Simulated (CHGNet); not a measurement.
**Antifluorite K2O**

Calculation: the machine-learned potential CHGNet 0.3.0 (trained on PBE and PBE+U data).

Cell (relaxed at this level):

K2O is modelled in the cubic space group Fm-3m (No. 225), the anti-fluorite structure, Pearson symbol cF12. Cell: a = 6.4684 Å, b = 6.4684 Å, c = 6.4684 Å, α = 90.00°, β = 90.00°, γ = 90.00°. K on 8c is coordinated by 4 O at 2.801 Å (tetrahedral). O on 4a sees 8 K at 2.801 Å (cubic). (Neighbours: up to the widest gap in distance over summed covalent radii, below 1.35, at either atom; cation-cation and far metal-metal contacts left out.)
(The calculation used a cell of 3 atoms; values per cell refer to that cell.)

```json
{
  "lattice_constant_a": "6.468 Å",
  "volume_per_atom": "22.55 Å³/atom"
}
```

Measured, for comparison: lattice constant a 6.440 Å, equilibrium volume per atom 22.26 Å³/atom (temperature not stated, no zero-point or thermal correction; as tabulated in Syrotyuk et al. (2015), arXiv:1510.06546). Computed (rounded) less measured: lattice constant a +0.4 %, equilibrium volume per atom +1.3 %.

A machine-learned potential is trained on density-functional data: it inherits that level's misses and adds fitting errors of its own.

Note: the model gives imaginary modes for this phase (in the spectrum interpolated from a supercell); the model's elastic tensor is not positive definite here.
